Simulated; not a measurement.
Consider a periodic stack without vacuum, rock-salt TiN (1 1 0) on tetragonal HfO2 (1 0 0), half a monolayer of Al at both interfaces (film strained to the substrate, started from cuts of the bulks and a machine-learned relaxation): substrate slab Hf16O32, film N18Ti18Al6, surface cells [[0, -1], [2, 0]] and [[1, -1], [1, 2]], film strained by -2.0 and +1.2 %, outermost planes HfO/HfO and NTi/NTi as cut, which need not be the usual terminations and can put a slab off its formula. Its start:

```yaml
crystal:
  lattice:
    - [5.26406, 0.00000, 0.04224]
    - [0.00000, 7.20873, 0.08547]
    - [0.22796, 3.64239, 28.95787]
  atoms:
    - { symbol: Hf, position: [0.48347, 0.24017, 0.04858] }
    - { symbol: Hf, position: [0.55079, 0.77624, 0.04418] }
    - { symbol: Hf, position: [0.98249, 0.98646, 0.09873] }
    - { symbol: Hf, position: [0.03946, 0.46556, 0.10653] }
    - { symbol: O, position: [0.74075, 0.03048, 0.03876] }
    - { symbol: O, position: [0.65181, 0.50515, 0.02412] }
    - { symbol: O, position: [0.26898, 0.98232, 0.04889] }
    - { symbol: O, position: [0.14536, 0.41578, 0.03908] }
    - { symbol: O, position: [0.77319, 0.24671, 0.10066] }
    - { symbol: O, position: [0.87021, 0.71814, 0.08543] }
    - { symbol: O, position: [0.27335, 0.20436, 0.11059] }
    - { symbol: O, position: [0.37226, 0.63899, 0.10041] }
    - { symbol: Hf, position: [0.53573, 0.19824, 0.16539] }
    - { symbol: Hf, position: [0.46811, 0.68504, 0.16858] }
    - { symbol: Hf, position: [0.02432, 0.89902, 0.22830] }
    - { symbol: Hf, position: [0.95916, 0.41939, 0.22561] }
    - { symbol: O, position: [0.63860, 0.93577, 0.14506] }
    - { symbol: O, position: [0.73027, 0.46252, 0.16223] }
    - { symbol: O, position: [0.13558, 0.85925, 0.16087] }
    - { symbol: O, position: [0.22958, 0.42199, 0.17108] }
    - { symbol: O, position: [0.86030, 0.15199, 0.20765] }
    - { symbol: O, position: [0.75874, 0.67916, 0.22419] }
    - { symbol: O, position: [0.35626, 0.07481, 0.22381] }
    - { symbol: O, position: [0.25842, 0.63673, 0.23300] }
    - { symbol: Hf, position: [0.45090, 0.11667, 0.29191] }
    - { symbol: Hf, position: [0.51474, 0.62976, 0.28864] }
    - { symbol: Hf, position: [0.94488, 0.85849, 0.34631] }
    - { symbol: Hf, position: [0.01100, 0.33442, 0.35268] }
    - { symbol: O, position: [0.71215, 0.89630, 0.28594] }
    - { symbol: O, position: [0.62514, 0.36652, 0.27036] }
    - { symbol: O, position: [0.21547, 0.85401, 0.29446] }
    - { symbol: O, position: [0.11904, 0.28974, 0.28601] }
    - { symbol: O, position: [0.74328, 0.10810, 0.35028] }
    - { symbol: O, position: [0.83983, 0.58542, 0.33231] }
    - { symbol: O, position: [0.24989, 0.06953, 0.35722] }
    - { symbol: O, position: [0.34388, 0.50198, 0.34861] }
    - { symbol: Hf, position: [0.49319, 0.06299, 0.41554] }
    - { symbol: Hf, position: [0.42894, 0.53982, 0.42025] }
    - { symbol: Hf, position: [0.94695, 0.76112, 0.46329] }
    - { symbol: Hf, position: [0.92395, 0.30194, 0.47287] }
    - { symbol: O, position: [0.64594, 0.79437, 0.40448] }
    - { symbol: O, position: [0.70173, 0.32990, 0.41040] }
    - { symbol: O, position: [0.12875, 0.73075, 0.40283] }
    - { symbol: O, position: [0.19716, 0.28003, 0.41975] }
    - { symbol: O, position: [0.80001, 0.02811, 0.46099] }
    - { symbol: O, position: [0.69853, 0.53080, 0.47496] }
    - { symbol: O, position: [0.28795, 0.91879, 0.47079] }
    - { symbol: O, position: [0.18648, 0.51227, 0.47744] }
    - { symbol: N, position: [0.45414, 0.18475, 0.62821] }
    - { symbol: N, position: [0.10147, 0.52485, 0.62799] }
    - { symbol: N, position: [0.77638, 0.85498, 0.62815] }
    - { symbol: N, position: [0.94049, 0.15954, 0.67997] }
    - { symbol: N, position: [0.60222, 0.49232, 0.67986] }
    - { symbol: N, position: [0.27144, 0.82553, 0.68018] }
    - { symbol: N, position: [0.76503, 0.79469, 0.73358] }
    - { symbol: N, position: [0.43053, 0.13049, 0.73261] }
    - { symbol: N, position: [0.09897, 0.46049, 0.73261] }
    - { symbol: N, position: [0.25817, 0.76529, 0.78518] }
    - { symbol: N, position: [0.92396, 0.09981, 0.78598] }
    - { symbol: N, position: [0.59303, 0.42940, 0.78591] }
    - { symbol: N, position: [0.08350, 0.39893, 0.83867] }
    - { symbol: N, position: [0.75197, 0.73489, 0.83811] }
    - { symbol: N, position: [0.42030, 0.06838, 0.83869] }
    - { symbol: N, position: [0.56924, 0.37604, 0.89079] }
    - { symbol: N, position: [0.24913, 0.70582, 0.88991] }
    - { symbol: N, position: [0.92192, 0.03053, 0.89179] }
    - { symbol: Ti, position: [0.60574, 0.99073, 0.68230] }
    - { symbol: Ti, position: [0.27095, 0.32662, 0.67910] }
    - { symbol: Ti, position: [0.93628, 0.65833, 0.68223] }
    - { symbol: Ti, position: [0.77630, 0.35186, 0.63407] }
    - { symbol: Ti, position: [0.43567, 0.68654, 0.63189] }
    - { symbol: Ti, position: [0.11831, 0.02120, 0.63175] }
    - { symbol: Ti, position: [0.92419, 0.59684, 0.78520] }
    - { symbol: Ti, position: [0.59271, 0.93311, 0.78505] }
    - { symbol: Ti, position: [0.25856, 0.26513, 0.78502] }
    - { symbol: Ti, position: [0.09976, 0.96255, 0.73334] }
    - { symbol: Ti, position: [0.76468, 0.29477, 0.73358] }
    - { symbol: Ti, position: [0.43012, 0.62754, 0.73338] }
    - { symbol: Ti, position: [0.24559, 0.20623, 0.88530] }
    - { symbol: Ti, position: [0.90814, 0.53821, 0.88609] }
    - { symbol: Ti, position: [0.58514, 0.87591, 0.88553] }
    - { symbol: Ti, position: [0.41858, 0.56822, 0.83615] }
    - { symbol: Ti, position: [0.08561, 0.90236, 0.83644] }
    - { symbol: Ti, position: [0.75131, 0.23445, 0.83942] }
    - { symbol: Al, position: [0.62563, 0.05161, 0.58412] }
    - { symbol: Al, position: [0.94378, 0.71195, 0.58432] }
    - { symbol: Al, position: [0.26876, 0.93528, 0.53638] }
    - { symbol: Al, position: [0.06898, 0.83863, 0.93538] }
    - { symbol: Al, position: [0.95506, 0.51472, 0.98808] }
    - { symbol: Al, position: [0.40130, 0.51273, 0.93389] }
```

The start was prepared with a machine-learned potential, and the result is one local minimum, with the in-plane cell held and forces under 0.04 eV/Å; the film and the oxide can both end far from their bulk forms.

Computed with PBE (plane waves to 420 eV, PAW). Scalar-relativistic, without spin–orbit coupling; the runs are not spin-polarised; PBE gaps are too small against experiment. Its k-point mesh 5×4×1, Fermi–Dirac width 0.05 eV.

Q: Predict the relaxed interface.

A: 
- period: 28.20 Å
- gaps between the outermost planes at the two interfaces, with the Al counted as part of the film: 1.26 and 0.95 Å
- Al–Hf contacts across the interfaces within 1.22 times the sum of covalent radii: 10, mean 3.24 Å
- Al–O contacts across the interfaces within 1.22 times the sum of covalent radii: 3, mean 1.81 Å
